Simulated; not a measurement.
Here is the system:

```yaml
crystal:
  lattice:
    - [3.86997, 0.00000, 0.00000]
    - [0.00000, 3.86997, 0.00000]
    - [1.93499, 1.93499, 2.73649]
  atoms:
    - { symbol: Al, position: [0.00000, 0.00000, 0.00000] }
    - { symbol: P, position: [0.25000, 0.75000, 0.50000] }
```

Space group of this cell: F-43m, zinc blende. The cell is taken as given.

All values below come from PBEsol (plane waves, PAW).

The current runs along the normal of the first two printed vectors; no spin-orbit coupling. Scaled by the factor s: both lengths across the current (ions clamped). Meshes 12×12×12 and 8×8 across the current in all rows.

| s | mean pressure (GPa) | slowest mid-gap decay constant κ (1/Å) |
|---|---|---|
| 0.98 | 3.7 | 0.176 |
| 1.00 | -0.1 | 0.166 |
| 1.02 | -3.3 | ? |

### Question
Take the slope of the slowest mid-gap decay constant κ against ln s from the two given rows, extrapolate to s = 1.02, and say what the run there gives.

### Answer
Slope = (0.176 − 0.166) / ln 0.98 = -0.495 1/Å. The line gives 0.166 + (-0.495) × ln 1.02 = 0.156 1/Å. The run gives 0.155 1/Å, 0.001 1/Å under the line, 12 % of the predicted step.
